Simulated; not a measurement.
Substrate model: beta-cristobalite SiO2(111) with single silanols, 2x2 cell, lowest Si atoms H-capped and held; cell 10.3 x 10.3 Å at 60°; in-plane lattice constant set by hand; about 7 Å thick over the host's atoms, 24 atoms held. Level of theory: PBE-D3(BJ) (plane waves to 420 eV, PAW). Sampling: 1x1x1 k points. The slab states were run without spin polarisation. A thicker slab, a larger cell or a denser mesh can move such energies by a tenth of an eV or more. No zero-point or entropy terms are included.

Step: H2O attacks the fragment of BH3 (once exchanged) and H2 forms, starting from the surface left by an earlier step (BH3 exchanges a ligand with a surface O-H group and H2 forms), after H2 has left. Start, atoms near the reaction:

```
atom    x (Å)   y (Å)   z (Å)
------  -----  ------  ------
Si(12)  7.402   4.460   7.695
O(29)   6.007   5.276   7.459
O(50)   7.494   3.979   9.223
O(52)   2.691   4.127   9.178
O(54)   4.846   0.083   9.281
H(55)   5.388  -0.503   9.829
B(a0)   6.442   3.877  10.215
H(a2)   5.858   4.922  10.454
H(a3)   6.771   3.211  11.173
O(b0)   5.206   2.990   9.500
H(b1)   5.132   2.030   9.697
H(b2)   4.306   3.405   9.525
```

An image on its path:

```
atom    x (Å)   y (Å)   z (Å)
------  -----  ------  ------
Si(12)  7.439   4.543   7.642
O(29)   6.099   5.427   7.410
O(50)   7.478   4.177   9.240
O(52)   2.633   4.175   9.237
O(54)   4.849  -0.223   9.240
H(55)   5.513  -0.715   9.743
B(a0)   6.268   4.004   9.902
H(a2)   6.094   4.586  10.942
H(a3)   6.839   2.380  10.927
O(b0)   5.256   3.364   9.219
H(b1)   6.212   2.224  10.524
H(b2)   4.349   3.532   9.543
```

Q: Which atoms feel the largest forces, and does the image come before the top or after it?

A: 
| atom | Fx | Fy | Fz (eV/Å) |
|---|---|---|---|
| H(b1) | 0.47 | -0.42 | 0.46 |
| B(a0) | -0.31 | 0.34 | -0.30 |
| H(a3) | 0.10 | -0.46 | 0.23 |
The image lies after the top, -0.04 eV over the start.

Here BH3 is the monomer. The cristobalite slab is an idealised model of a hydroxylated silica surface, not a relaxed bulk phase.
